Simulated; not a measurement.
Consider the energy of the reaction between neutral defects in Al (fcc, Fm-3m). Reaction: cell B → cell A + Al (fcc). Negative: the products are lower in energy.

Cell A: a supercell of 64 sites of Al (fcc, Fm-3m) with one empty Al site amid 11 Al and the Mn; Mn on an Al site (11 Al at 2.72–2.80 Å); the closest two of these centres are 3.0 Å apart; spin state with PBE: net moment 2.4 μB a cell, k-point mesh 4×4×4.
```xyz
63
Lattice="11.4300 0.0000 0.0000 5.7150 9.8987 0.0000 5.7150 3.2996 9.3325" Properties=species:S:1:pos:R:3 pbc="T T T"
Al     0.0028    -0.0048     0.0000
Al     1.4226     0.8232     2.3244
Al     2.8761     1.6176     4.6663
Al     4.2907     2.4792     7.0081
Al     1.4289     2.4707    -0.0047
Al     2.8504     3.3092     2.3310
Al    15.7116     4.1356     4.6683
Al     5.7201     4.9482     7.0027
Al     2.8656     4.9511    -0.0090
Al     4.2758     5.7767     2.3387
Al     5.7259     6.6025     4.6618
Al     7.1676     7.4319     6.9820
Al     4.2863     7.4296     0.0085
Al     5.7065     8.2495     2.3276
Al    18.6080     9.0807     4.6640
Al     8.5894     9.8956     6.9689
Al     2.8526     0.0027    -0.0085
Al     4.2804     0.8087     2.3636
Al    11.4069    11.5223     4.6685
Al     7.1474     2.4823     7.0049
Al     4.2899     2.4848    -0.0308
Al     5.7132     3.3105     2.3304
Al     7.1678     4.1463     4.6688
Al     8.5688     4.9524     7.0006
Al     5.7139     4.9472    -0.0165
Al     7.1573     5.7805     2.3405
Al     8.7142     6.6852     4.6384
Al    10.0700     7.4680     6.8524
Al     7.1397     7.4309     0.0000
Al     8.5627     8.2759     2.3403
Al    11.4115     9.9206     6.9923
Al     5.7094    -0.0061     0.0090
Al     7.1249     0.8082     2.3506
Al     8.5641     1.6420     4.6707
Al    10.0044     2.4849     6.9939
Al     7.1377     2.4741    -0.0100
Al     8.5778     3.3056     2.3416
Al    10.0318     4.1673     4.6690
Al    11.4307     4.9750     6.9533
Al     8.5720     4.9501     0.0000
Al    10.0398     5.7757     2.3814
Mn    11.4916     6.4924     4.6663
Al    12.8382     7.3913     6.9511
Al    10.0036     7.4239     0.0165
Al    11.3575     8.2113     2.4802
Al    12.7133     8.9941     4.6942
Al    14.2752     9.8901     6.9921
Al     8.5759    -0.0021     0.0047
Al    15.7147    10.7186     2.3298
Al    17.1377    11.5580     4.6643
Al    12.8539     2.4857     7.0015
Al    10.0047     2.4687     0.0000
Al    11.4319     3.2764     2.3192
Al    12.8517     4.1366     4.6663
Al    14.3065     4.9361     7.0134
Al    11.4334     4.9543     0.0100
Al    12.8362     5.7865     2.3792
Al    14.2350     6.5941     4.6636
Al    15.7084     7.4224     6.9909
Al    12.8481     7.4259     0.0308
Al    14.2866     8.2536     2.3320
Al    15.6852     9.0639     4.6638
Al    17.1364     9.9057     7.0022
```

Cell B: a supercell of 64 sites of Al (fcc, Fm-3m) with Mn on an Al site (12 Al at 2.80 Å); spin state with PBE: net moment 2.4 μB a cell, k-point mesh 4×4×4.
```xyz
64
Lattice="11.4300 0.0000 0.0000 5.7150 9.8987 0.0000 5.7150 3.2996 9.3325" Properties=species:S:1:pos:R:3 pbc="T T T"
Al     0.0000     0.0000     0.0000
Al     1.4263     0.8235     2.3291
Al     2.8575     1.6498     4.6663
Al     4.2887     2.4761     7.0035
Al     1.4263     2.4704     0.0000
Al     2.8492     3.3080     2.3391
Al    15.7048     4.1311     4.6671
Al     5.7150     4.9465     7.0035
Al     2.8575     4.9493     0.0000
Al     4.2748     5.7772     2.3391
Al     5.7150     6.5991     4.6663
Al     7.1552     7.4210     6.9935
Al     4.2887     7.4283     0.0000
Al     5.7150     8.2518     2.3291
Al    18.5852     9.0672     4.6654
Al     8.5808     9.8902     6.9935
Al     2.8525     0.0000     0.0000
Al     4.2894     0.8135     2.3391
Al    11.4300    11.5352     4.6671
Al     7.1413     2.4761     7.0035
Al     4.2894     2.4765    -0.0127
Al     5.7150     3.2996     2.3331
Al     7.1552     4.1311     4.6671
Al     8.5565     4.9401     7.0124
Al     5.7150     4.9457    -0.0127
Al     7.1552     5.7772     2.3391
Al     8.6288     6.5991     4.6663
Al    10.0294     7.4077     6.9534
Al     7.1413     7.4283     0.0000
Al     8.5565     8.2581     2.3201
Al    10.0294     9.0250     4.6663
Al    11.4300     9.9171     7.0124
Al     5.7150     0.0000     0.0000
Al     7.1406     0.8135     2.3391
Al     8.5725     1.6498     4.6663
Al    10.0044     2.4861     6.9935
Al     7.1406     2.4765    -0.0127
Al     8.5808     3.3080     2.3391
Al    10.0294     4.1732     4.6663
Al    11.4300     4.9819     6.9534
Al     8.5725     4.9493     0.0000
Al    10.0294     5.7905     2.3791
Mn    11.4300     6.5991     4.6663
Al    12.8306     7.4077     6.9534
Al    10.0044     7.4222     0.0127
Al    11.4300     8.2164     2.3791
Al    12.8306     9.0250     4.6663
Al    14.2792     9.8902     6.9935
Al     8.5775     0.0000     0.0000
Al    15.7187    10.7221     2.3291
Al    17.1450    11.5617     4.6654
Al    12.8556     2.4861     6.9935
Al    10.0037     2.4704     0.0000
Al    11.4300     3.2811     2.3201
Al    12.8306     4.1732     4.6663
Al    14.3034     4.9401     7.0124
Al    11.4300     4.9530     0.0127
Al    12.8306     5.7905     2.3791
Al    14.2312     6.5991     4.6663
Al    15.7048     7.4210     6.9935
Al    12.8556     7.4222     0.0127
Al    14.3034     8.2581     2.3201
Al    15.7048     9.0672     4.6654
Al    17.1450     9.8987     6.9994
```

Reference: Al (fcc, Fm-3m), 64 atoms in the cell, the relaxed perfect crystal repeated, atoms not moved again, k-point mesh 4×4×4 on the run's own vectors.

Plane-wave PAW calculations with the program, its default PAW set, cutoff 420 eV. The structures are at rest with PBE, within the held lattices. Neutral cells; Fermi-Dirac smearing of at most 0.10 eV in the solids, energies taken to zero width. Larger cells are relaxed from a start prepared with the learned potential CHGNet, on a coarser mesh till forces fall under 0.03 eV/Å, which some starts already meet. A dispersion term (D3(BJ), or D4 for r2SCAN) was computed beside these levels and is taken off wherever the name lacks it. Static lattices, no vibrational contributions. The structures are the rest points that the relaxations reached, not proven lowest. No search over spin orders was made beyond those shown. Values are for these cell sizes. Cell A has symmetry Imm2 within 0.02 Å and got no random move, so less symmetric positions, which may lie lower, weren't tried. Cell B has symmetry Fm-3m within 0.02 Å and got no random move, so less symmetric positions, which may lie lower, weren't tried.

### Question
What value does PBE give?

### Answer
0.80 eV, for cell B → cell A + Al (fcc).
